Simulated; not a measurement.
Cost and result by functional for the adsorption energy of H on the 1x1 (001) surface of C54 TiSi2 (cut with top plane 2 Si + Ti), one in a 1x1 cell, started at the site 'top Si', in the program (plane waves, PAW). Single points on the PBE structure, on one kind of machine; costs are rough ratios of the slab run's core time (references not counted) to the cheapest single point. r2SCAN's cost holds its higher cutoff (500 against 420 eV). Differences are taken against r2SCAN for comparison alone: no measured value is at hand, so the table doesn't rank accuracy.

Host crystal: C54 TiSi2, a metal or without a clear band gap (PBE).

Set-up: 13 atoms, 6.4 Å thick at the start under the adsorbate (thin: gaps and levels are the slab's own); mesh 8x8x1; 0.1 eV smearing; dipole correction on; 6 atoms held, the rest relaxed; no symmetry held; no spin, no spin-orbit, no U, no dispersion correction. At the end it is bonded to Si. In PBE this state lies 0.07 eV over the lowest of the starts that converged ('hollow Si-Si-Ti #2'). These notes are the PBE run's. Adsorption energies are against ½ H2(g). A negative adsorption energy means that the adsorbate is more stable on the surface than in its reference.

```tsv
functional	relative cost	adsorption energy (eV)	less r2SCAN (eV)
RPBE	1	-0.01	0.14
r2SCAN	2	-0.14	0.00
PBE (the relaxed run's value)	–	-0.08	0.07
```

The values span 0.14 eV, while the single points' costs differ by a factor of roughly 2. Differences are of unrounded values.

The program is a quantum-chemistry and plane-wave code.
